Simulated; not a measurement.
Start of a relaxation of (Zr,Si)O2 alloy cell Zr13O32Si3 (polar orthorhombic (Pca2_1) start), prepared with a machine-learned potential:

```xyz
48
Lattice="5.3519 0.0067 0.1251 0.0098 10.0208 0.0150 0.2386 0.0160 10.1411" Properties=species:S:1:pos:R:3 pbc="T T T"
Zr     2.9533     3.7602     1.4481
Si     3.1999     3.8955     6.6521
Zr     2.6794     8.7939     1.3927
Zr     3.0643     8.7475     6.4184
Si     4.8581     3.5941     4.2260
Zr     5.4554     3.8209     9.0398
Zr     5.3234     8.4853     3.8165
Zr     5.4148     8.7833     9.1517
Zr     2.6197     1.3175     3.9240
Zr     2.7443     1.5578     8.8101
Zr     2.7058     6.1891     4.0702
Zr     2.6504     6.5467     9.0782
Zr     0.2740     1.4015     1.2854
Zr     0.2301     1.3180     6.3555
Si     0.3544     5.7877     1.8938
Zr     0.3396     6.2974     6.4633
O      4.7211     4.9093     0.9063
O      4.6990     4.6325     5.7786
O      4.5734     9.8246     0.7495
O      4.7782     9.7526     5.5467
O      3.4833     4.4619     3.4049
O      3.5609     4.8231     8.1839
O      3.5045     9.4765     3.2561
O      3.7558     9.9753     8.0281
O      1.0137    -0.0189     2.8371
O      0.9365     0.5927     8.2243
O      0.6263     4.7714     3.2662
O      0.8609     5.5615     8.3552
O      1.9799     0.4014     0.3858
O      2.0346     0.3799     5.6916
O      1.8076     5.4120     0.9250
O      2.1959     5.1444     5.8941
O      1.8607     2.3331     2.3659
O      1.8424     2.9622     7.3899
O      1.5219     7.1888     2.6276
O      1.6684     7.8455     7.7041
O      1.2785     2.8597    -0.0320
O      0.7229     2.5132     4.7415
O      1.1544     7.8435     0.1264
O      1.3819     7.5972     5.1652
O      3.9717     2.4793     0.1158
O      3.5404     2.7166     5.2609
O      3.7013     7.6097     0.0650
O      4.0662     7.2740     5.2057
O      4.4431     2.3570     2.8968
O      4.3592     2.6529     7.6177
O      4.4559     6.8999     2.6087
O      4.3430     7.4677     7.7368
```

These are PBE (plane waves to 420 eV, PAW) values and carry that method's errors. Scalar-relativistic, without spin–orbit coupling. Its k-point mesh 4×2×2, Fermi–Dirac width 0.01 eV.

Held fixed: nothing of the cell; free forces relaxed under 0.03 eV/Å.

What does it relax into, and how much energy is released?

The energy falls by 0.499 eV, and the end has space group P1.

```xyz
48
Lattice="5.3328 0.0305 0.2129 0.0520 9.9630 0.1287 0.4050 0.1319 10.1022" Properties=species:S:1:pos:R:3 pbc="T T T"
Zr     2.9617     3.7792     1.6704
Si     3.3547     3.9562     6.7331
Zr     2.7124     8.8522     1.6758
Zr     3.2016     8.8586     6.6325
Si     5.1532     3.7191     4.1972
Zr     5.6542     3.9302     9.2515
Zr     5.3782     8.4164     4.0394
Zr     5.5858     8.8981     9.3878
Zr     2.7963     1.3985     4.1416
Zr     2.8911     1.6786     8.8989
Zr     2.7897     6.1647     4.2171
Zr     2.8483     6.6012     9.1650
Zr     0.2954     1.3143     1.3786
Zr     0.2148     1.3676     6.3572
Si     0.4807     6.0479     1.6324
Zr     0.3331     6.2157     6.5805
O      4.7383     4.9772     0.9529
O      4.8291     4.7017     5.6846
O      4.4671     9.9239     0.8471
O      4.7275     9.9099     5.5622
O      3.6262     4.4623     3.5134
O      3.8747     5.1408     7.9939
O      3.6189     9.5433     3.3630
O      4.0021    10.1857     8.0502
O      1.0004    -0.1698     2.7025
O      1.0972     0.7158     8.1253
O      0.8660     4.7580     3.0705
O      1.1156     5.5926     8.3464
O      1.7705     0.1765     0.2581
O      1.9422     0.2941     5.6252
O      1.9440     5.3261     0.8234
O      2.2706     5.0815     5.9167
O      2.0701     2.1287     2.4244
O      2.0602     3.1367     7.6278
O      1.6852     7.1688     2.7186
O      1.9127     8.0275     8.0029
O      1.1921     2.7318     0.1224
O      0.9199     2.5972     4.7939
O      0.7548     7.3602     0.3934
O      1.3127     7.4730     5.2765
O      3.8479     2.5711     0.2512
O      3.6516     2.6390     5.5453
O      3.4900     7.7284     0.1873
O      3.9938     7.3525     5.3959
O      4.6449     2.4156     3.0662
O      4.5549     2.8599     7.7817
O      4.5360     6.9349     2.7970
O      4.6017     7.6790     7.8914
```
